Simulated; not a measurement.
Si on the 1x1 (0001) surface of hcp Co, ferromagnetic, one in a 2x2 cell, energies for each (21.5 Å²). Energies are against bulk silicon (per atom, not a free Si atom), without zero-point or thermal terms; each row is named by its start. No converged result for: 1 more start.

These are PBE (plane waves to 420 eV, PAW) values and carry that method's errors.

Slab: 17 atoms, 6.0 Å thick at the start under the adsorbate (thin: gaps and levels are the slab's own); k 7x7x1, smearing 0.1 eV, dipole-corrected; 8 atoms held, the rest relaxed; each run with such symmetry as its start has; spin-polarised, no spin-orbit, no U, no dispersion correction.

A negative adsorption energy means that the adsorbate is more stable on the surface than in its reference. Heights count from the host atoms within 0.3 Å of the top one.

```tsv
starting site	E_ads (eV)	height (Å)	nearest host atom (Å)	bonded to	Δ work function (eV)	lateral drift (Å)	moment (μB)
top Co	0.49	1.91	Co 2.08	Co	-0.13	0.0	25.7
hollow Co-Co-Co	-0.19	1.71	Co 2.26	3 Co	-0.14	0.0	25.5
hollow Co-Co-Co over Co at depth 2.0 Å	-0.24	1.68	Co 2.25	3 Co	-0.16	0.0	25.3
```
